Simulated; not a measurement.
# Cd, thickness series

Base system: Cd in the hcp (Mg type) structure (space group P6_3/mmc, No. 194; a = 3.016 Å, c = 5.819 Å). Axes: x lies along a and z along c of the hexagonal cell.

Free-standing slabs (1 atom(s) a layer) normal to the z axis with 15 Å of vacuum; in-plane cell held at bulk.

All numbers come from an electronic-structure code, PBE, PAW, cutoff 420 eV, no SOC.

Notes on the quantities. excess energy per area of both faces: slab less bulk energy over the cell's area: twice a surface energy; uncertain by up to 0.1 J/m²; layer's space group: with vacuum.

```tsv
case	excess energy per area of both faces	thickness between the outermost nuclei	layer's space group
1 layer	–	–	P6/mmm (No. 191)
2 layers	0.50 J/m²	2.91 Å	P-3m1 (No. 164)
3 layers	0.4 J/m²	5.74 Å	P-6m2 (No. 187)
4 layers	0.4 J/m²	8.46 Å	P-3m1 (No. 164)
5 layers	0.4 J/m²	11.42 Å	P-6m2 (No. 187)
6 layers	0.4 J/m²	14.40 Å	P-3m1 (No. 164)
7 layers	0.4 J/m²	17.30 Å	P-6m2 (No. 187)
```

The excess energy carries the mismatch between the slab's and the bulk's meshes. Stability against distortions was not tested.
